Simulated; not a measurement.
**BiTeBr (P3m1, No. 156; start mp-33723): band gap by level of theory**

No measured value is used here.

```
level (code)         value (eV)
-------------------  ----------
LDA               0.97
PBEsol+SOC         [?]
r²SCAN+SOC         [?]
HSE06+SOC         0.52
PBE0              2.19
r²SCAN0           2.37
```

What belongs in the gaps?


- PBEsol+SOC, value (eV): 0.18
- r²SCAN+SOC, value (eV): 0.40

Computed values are for a static lattice. Levels without +SOC have no spin–orbit coupling; where heavier elements are present it shifts gaps, mostly down, and can invert bands.  Values are at the PBE-D3(BJ) cell. Cutoffs and k meshes differ between the levels. The program's density-functional and Hartree–Fock values are scalar-relativistic unless marked +SOC, with PAW data made under PBE.

A start named mp-… is a Materials Project structure, which can be a computed phase never made.
